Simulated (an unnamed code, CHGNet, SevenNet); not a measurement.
Candidate structures of TeO2, relaxed level by level: TeO2 (P2₁2₁2₁, No. 19); TeO2 (P4₁2₁2, No. 92); TeO2 (Pbca, No. 61). Levels: the machine-learned potential CHGNet-r²SCAN (trained on r²SCAN data), the machine-learned potential SevenNet-l3i5 (trained on PBE and PBE+U data), LDA (plane waves, PAW; the unnamed code), r²SCAN in the unnamed code (PAW).

**Question.** Rank the structures in energy at 0 K, level by level.

**Answer.** Lowest: CHGNet-r²SCAN, TeO2 (P2₁2₁2₁, No. 19); SevenNet-l3i5, TeO2 (Pbca, No. 61) (within 10 meV/atom of both others, too close to call); LDA, TeO2 (P4₁2₁2, No. 92) (within 10 meV/atom of TeO2 (Pbca, No. 61), too close to call); r²SCAN, TeO2 (P2₁2₁2₁, No. 19) (within 10 meV/atom of both others, too close to call). Energies above the lowest of these candidates, meV/atom:

```json
[
 {"structure": "TeO2 (P2₁2₁2₁, No. 19)", "CHGNet-r²SCAN": "0", "SevenNet-l3i5": "8", "LDA": "12", "r²SCAN": "0"},
 {"structure": "TeO2 (Pbca, No. 61)", "CHGNet-r²SCAN": "12", "SevenNet-l3i5": "0", "LDA": "4", "r²SCAN": "1"},
 {"structure": "TeO2 (P4₁2₁2, No. 92)", "CHGNet-r²SCAN": "13", "SevenNet-l3i5": "6", "LDA": "0", "r²SCAN": "1"}
]
```

Found unstable where tested (negative elastic eigenvalue or imaginary modes): TeO2 (Pbca, No. 61) with SevenNet-l3i5.

A measured cell is on file for: TeO2 (Pbca, No. 61); TeO2 (P2₁2₁2₁, No. 19); TeO2 (P4₁2₁2, No. 92).

Static-lattice energies; other structures than these can lie lower.

Machine-learned potentials (CHGNet-r²SCAN, SevenNet-l3i5) are trained on DFT data, which may include these solids.
